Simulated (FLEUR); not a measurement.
Input and output of a self-consistent single point for TaAs (I4_1md, 4 atoms in the cell) (FLEUR).

Level of theory: FLEUR with PBE, all-electron FLAPW (FLEUR), scalar-relativistic valence.

The change in words: lattice scaled by 0.98. Reference geometry:
```yaml
crystal:
  lattice:
    - [-1.69599, 1.69599, 5.77992]
    - [1.69599, -1.69599, 5.77992]
    - [1.69599, 1.69599, -5.77992]
  atoms:
    - { symbol: Ta, position: [0.49997, 0.99997, 0.50000] }
    - { symbol: Ta, position: [0.74997, 0.74997, 0.00000] }
    - { symbol: As, position: [0.08263, 0.58263, 0.50000] }
    - { symbol: As, position: [0.33263, 0.33263, 0.00000] }
```

Reference input (self-consistent single point, DFT, PBE, all-electron FLAPW (FLEUR), scalar-relativistic valence): Kmax = 3.5 1/bohr; GmaxXC = 14 1/bohr; xcFunctional = pbe; jspins = 1; l_soc = F; mode = gauss; fermiSmearingEnergy = 0.00367493 Htr; mesh (inpgen div1-3) = 8 8 8; inpgen gamma flag = true; Gmax = 14 1/bohr; numbands = 0; maxIterBroyd = 25. This run's input differs from it in these lines:

```diff
@@ -3,6 +3,6 @@
 &input film=f /
--0.2710192364 0.2710192364 0.9236325823
-0.2710192364 -0.2710192364 0.9236325823
-0.2710192364 0.2710192364 -0.9236325823
-11.8255547951
+-0.2710191859 0.2710191859 0.9236326119
+0.2710191859 -0.2710191859 0.9236326119
+0.2710191859 0.2710191859 -0.9236326119
+11.5890441865
 1.0 1.0 1.0
@@ -45,5 +45,5 @@
          <bravaisMatrix>
-            <row-1>   -3.2049528305743604     3.2049528305743604    10.9224677125283609</row-1>
-            <row-2>    3.2049528305743604    -3.2049528305743604    10.9224677125283609</row-2>
-            <row-3>    3.2049528305743604     3.2049528305743604   -10.9224677125283609</row-3>
+            <row-1>   -3.1408533207843581     3.1408533207843581    10.7040191514015071</row-1>
+            <row-2>    3.1408533207843581    -3.1408533207843581    10.7040191514015071</row-2>
+            <row-3>    3.1408533207843581     3.1408533207843581   -10.7040191514015071</row-3>
          </bravaisMatrix>
```

Output (repeated stretches shortened):

```
 Iteration:     1   Distance:       9.23122610 me/bohr^3
 Iteration:     2   Distance:       8.58383472 me/bohr^3
 Iteration:     3   Distance:       3.87080104 me/bohr^3
 Iteration:     4   Distance:       1.74480493 me/bohr^3
 Iteration:     5   Distance:       1.47112878 me/bohr^3
   [... 7 lines left out ...]
 Iteration:    13   Distance:       0.00029536 me/bohr^3
 Iteration:    14   Distance:       0.00011010 me/bohr^3
 Iteration:    15   Distance:       0.00002426 me/bohr^3
 Iteration:    16   Distance:       0.00000896 me/bohr^3
 Reset of history
 Run finished successfully
 Stop message:
   Structural relaxation: new displacements generated

[file out, last iteration]
             iter=     17
[...]
          total density-effective poten   -6.1398709070E+04
          total charge density-energy d   -8.0343220045E+02
 Updated energy parameters for spin:           1
[...]
 fermi energy and band-weighting factors:
   [... 5 lines left out ...]

[...]
FERMIE:
          first approx. to ef    (T=0)  :   0.558624 htr   (energy of the highest occ. eigenvalue)
          number of occ. states  (T=0)  :       2478
          first approx. to seigv (T=0)  : -30.257922 htr
          sum of weights of occ. states :  42.000000
          sum of semicore charge        :   0.000000 e
          fermi energy=   0.55794 har   work function= -15.18221 ev
   [... lines left out ...]
     k-point=   39
     k-point=   40
     k-point=   41
     k-point=   42
     k-point=   43
     k-point=   44
     k-point=   45
     k-point=   46
     k-point=   47
     k-point=   48
     k-point=   49
     k-point=   50
     k-point=   51
     k-point=   52
     k-point=   53
     k-point=   54
     k-point=   55
     k-point=   56
     k-point=   57
     k-point=   58
     k-point=   59
          sum of eigenvalues-correction=   -30.25796
```

The run converged in 16 iterations. FLEUR gives forces in its relaxation mode, with a further iteration, so its stop message speaks of a relaxation. 

The starting cell comes from a database of computed structures (which also holds hypothetical and non-ambient phases and stackings), without a prior relaxation at this level. Its lattice was rescaled by a random factor within 2.5 % of one. For this run, on top of that: lattice scaled by 0.98. Spin polarisation is off. Values depend on the basis (sphere radii, cutoffs, local orbitals), which need not be converged.

These are the values that this program gave, and no reference: the default basis lacks the next d shell.

Cost on one core of a shared machine: roughly 4 min.
